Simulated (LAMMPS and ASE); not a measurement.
Interatomic potentials scored against PBE, large cores on Se, Te, I, Au, Hg on 6 thermal frames of a melt or glass made from CuAu (L1_0), 54 atoms, from CHGNet MD at 1270 K and 0 GPa (started from the melt; by its diffusion the run was liquid).

Reference: DFT, PBE, plane waves, the unnamed code's default PAW set, large cores on Se, Te, I, Au, Hg, run with the unnamed code at one k-point, whose own sampling error enters the misses (most for metals); rms force 0.84 eV/Å, static pressure -1.0 GPa, which carries the basis error of a finite cutoff. Potentials ran in LAMMPS and ASE. The frames were drawn by MD with CHGNet 0.3.0, so they lie where that potential goes, which can favour it. The MPtrj networks were trained on PBE and PBE+U, and their training set holds relaxations of crystals, many of these compositions among them. Potentials trained on another functional, or fitted to measurement, also carry the gap between that and the reference.

- CHGNet 0.3.0: CHGNet 0.3.0, trained on MPtrj (PBE and PBE+U)
- EAM-type universal-3 set of Foiles, Baskes and Daw: classical MD, LAMMPS pair style eam, the elements' _u3.eam files (universal-3 set of Foiles, Baskes and Daw)
- CHGNet r2SCAN: CHGNet transfer-learned on r2SCAN data
- SevenNet-l3i5: SevenNet-l3i5, trained on MPtrj
- SevenNet-0: SevenNet-0, trained on MPtrj
- EMT: effective-medium theory as shipped with ASE

**Question.** Which of these can stand in for the reference forces here, and which do worse than predicting no force at all?

**Answer.** Best of all: SevenNet-l3i5, 13 % of the rms force. Best of those that run as cheap classical or fitted potentials: EMT, 47 %. Within 20 %: SevenNet-l3i5, SevenNet-0. Worse than zero force: none. All, as per cent of the rms force: SevenNet-l3i5 13, SevenNet-0 14, CHGNet 0.3.0 23, EMT 47, EAM-type universal-3 set of Foiles, Baskes and Daw 48, CHGNet r2SCAN 53.
